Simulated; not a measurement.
**Effect of two layers a cell, second turned by 180° and not shifted, start P6_3/mmc on SnSe2**

Start from SnSe2 in the CdI2 type structure (space group P-3m1, No. 164; a = 3.794 Å, c = 5.744 Å; layered, stacked along the Cartesian z axis).

Now apply this change: the layers are restacked (two layers a cell, second turned by 180° and not shifted, start P6_3/mmc; a/√3 is a third of the long diagonal of a hexagonal layer's cell, and shifts in brackets are in units of the in-plane vectors) and relaxed.

Method: PBEsol-D3(BJ), no spin-orbit coupling. k-mesh 10×10×3 (Γ-centred); smearing 0.05 eV (Fermi–Dirac), for the changed cell.

| quantity | base | changed | shift |
|---|---|---|---|
| volume per atom | 23.86 Å³ | 27.30 Å³ | +3.433 Å³ |
| density | 6.42 g/cm³ | 5.61 g/cm³ | -0.81 g/cm³ |
| shortest interatomic distance | 2.704 Å | 2.693 Å | -0.011 Å |
| energy relative to the base (σ→0) (to 0.01 eV only: unlike meshes or grids) | 0.00 eV/atom | +0.06 eV/atom | +0.06 eV/atom |
| band gap | zero | 0.28 eV | – |
| gap character (in this cell's own zone, which can be folded) | – | indirect, Γ–M (25 % along) → M | – |

Stability against distortions was not tested. The final runs are not spin-polarised. Gaps under 0.05 eV, about the width of the smearing, are given as zero. A zero or small gap of SnSe2 can be the functional's error rather than a property of the material. k-point labels follow each cell's own Brillouin zone.
